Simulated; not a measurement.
The structure below was relaxed with PBEsol, no SOC.

```
CELL_PARAMETERS angstrom
      0.00000     2.24906     2.24906
      2.24906     0.00000     2.24906
      2.24906     2.24906     0.00000
ATOMIC_POSITIONS crystal
  N  0.75000 0.75000 0.75000
  Ga 0.00000 0.00000 0.00000
```

Find the space group and the Wyckoff positions.

Space group F-43m (No. 216); a = b = c = 4.498 Å, α = β = γ = 90.00°

```json
[
 {"atom": "N", "site": "4c", "symmetry": "-43m", "x": "0.2500", "y": "0.2500", "z": "0.2500"},
 {"atom": "Ga", "site": "4a", "symmetry": "-43m", "x": "0.0000", "y": "0.0000", "z": "0.0000"}
]
```

Describe the coordination.

The crystal has 8 atoms in its conventional cell. Cell: a = b = c = 4.498 Å, α = β = γ = 90.00°. N sees 4 Ga at 1.948 Å (tetrahedral). Ga sees 4 N at 1.948 Å (tetrahedral). (Neighbours: up to the widest gap in distance over summed covalent radii, below 1.35, at either atom; cation-cation and far metal-metal contacts left out.)

Whether these cells are dynamically stable was not tested. The cell was made from VN by this change: V → Ga. This is not the structure that GaN has at room temperature and ambient pressure.
